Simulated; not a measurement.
**Hypothetical CsCl type SiGe, response to strain**

Start from SiGe in the CsCl type structure (space group Pm-3m, No. 221; a = 3.245 Å; a hypothetical phase, not in the database extracts checked; relaxed with 0.1 eV smearing). Axes: x, y, z lie along the cube axes.

Strains are applied to the cell and any free atomic positions relax; under biaxial strain the out-of-plane vector relaxes too.

Levels (PAW): PBE (420 eV, spin-orbit coupling left out); PBEsol (420 eV, no SOC).

The base cell above is that of PBE; each level relaxes its own structures.

Notes on the quantities. energy relative to the base: free energy F.

```csv
case,"energy relative to the base, PBE","energy relative to the base, PBEsol"
"biaxial strain −1.46 %, plane normal [110], relaxed out of plane",+0.6 meV/atom,+1.2 meV/atom
"biaxial strain +1.20 %, plane normal [110], relaxed out of plane",+0.4 meV/atom,+0.9 meV/atom
"biaxial strain −1.20 %, plane normal [111], relaxed out of plane",+0.6 meV/atom,+1.3 meV/atom
"biaxial strain +1.31 %, plane normal [111], relaxed out of plane",+1.1 meV/atom,+1.6 meV/atom
isotropic strain −1.71 %,+11 meV/atom,+12 meV/atom
isotropic strain −0.94 %,+3.2 meV/atom,+3.6 meV/atom
isotropic strain +1.79 %,+11 meV/atom,+12 meV/atom
isotropic strain +3.40 %,+36 meV/atom,+40 meV/atom
isotropic strain +5.61 %,+91 meV/atom,+101 meV/atom
uniaxial strain ε_xx = +2.97 %,+2.1 meV/atom,+2.6 meV/atom
uniaxial strain ε_yy = +4.06 %,+4.0 meV/atom,+5.0 meV/atom
tensor shear ε_xz = −3.76 %,+5.0 meV/atom,+6.4 meV/atom
```

PBE lies below PBEsol in every row. Near ties aside, they put the cases in the same order.

The cubic cell is held by symmetry and isn't a minimum: the uniaxial rows cost so little beside the isotropic ones that C11 lies below C12, so a tetragonal strain at fixed volume would lower the energy. No phonon test of stability was made. All final runs are without spin polarisation.
